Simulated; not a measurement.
## (GaAs)6/(AlAs)2 wurtzite (11-20) superlattice on GaAs (GaAs and AlAs held in this type, which need not be the stable form)

A (11-20) superlattice of 6 layers of GaAs and 2 of AlAs (both in the wurtzite type), in-plane lattice that of GaAs; the cell holds Ga12As16Al4 (GaAs and AlAs held in this type, which need not be the stable form).

Level of theory: PBE (plane waves to 420 eV, PAW). Spin–orbit coupling is left out; PBE gaps are too small against experiment. Its k-point mesh 5×5×2, Fermi–Dirac width 0.01 eV.

The period comes out as 16.19 Å and the in-plane lattice vector comes out as 7.013 Å. The strain of bulk AlAs held on this lattice, in plane and along the normal is +0.19 and +0.47 %, then -0.17 %. The PBE gap of the superlattice over the mesh and listed points off it is 0.53 eV.

```xyz
32
Lattice="7.0127 0.0000 0.0000 0.0000 6.6741 0.0000 0.0000 0.0000 16.1902" Properties=species:S:1:pos:R:3 pbc="T T T"
Ga    -0.0001     0.0065     0.0033
As     0.0023     2.5052    -0.0029
Ga     4.6752     3.3436     0.0033
As     4.6728     5.8422    -0.0029
Ga     3.5083     0.0076     2.0263
As     3.5065     2.5058     2.0279
Ga     1.1668     3.3447     2.0263
As     1.1686     5.8428     2.0279
Ga    -0.0002     0.0101     4.0522
As     0.0010     2.5071     4.0533
Ga     4.6753     3.3471     4.0522
As     4.6741     5.8442     4.0533
Ga     3.5061     0.0101     6.0790
As     3.5074     2.5071     6.0780
Ga     1.1690     3.3471     6.0790
As     1.1677     5.8442     6.0780
Ga     0.0020     0.0076     8.1050
As     0.0002     2.5058     8.1033
Ga     4.6731     3.3447     8.1050
As     4.6750     5.8428     8.1033
Ga     3.5062     0.0065    10.1280
As     3.5087     2.5052    10.1342
Ga     1.1689     3.3436    10.1280
As     1.1665     5.8422    10.1342
Al    -0.0022     0.0024    12.1544
As    -0.0049     2.4933    12.1546
Al     4.6774     3.3395    12.1544
As     4.6800     5.8303    12.1546
Al     3.5041     0.0024    14.1671
As     3.5015     2.4933    14.1668
Al     1.1710     3.3395    14.1671
As     1.1737     5.8303    14.1668
```
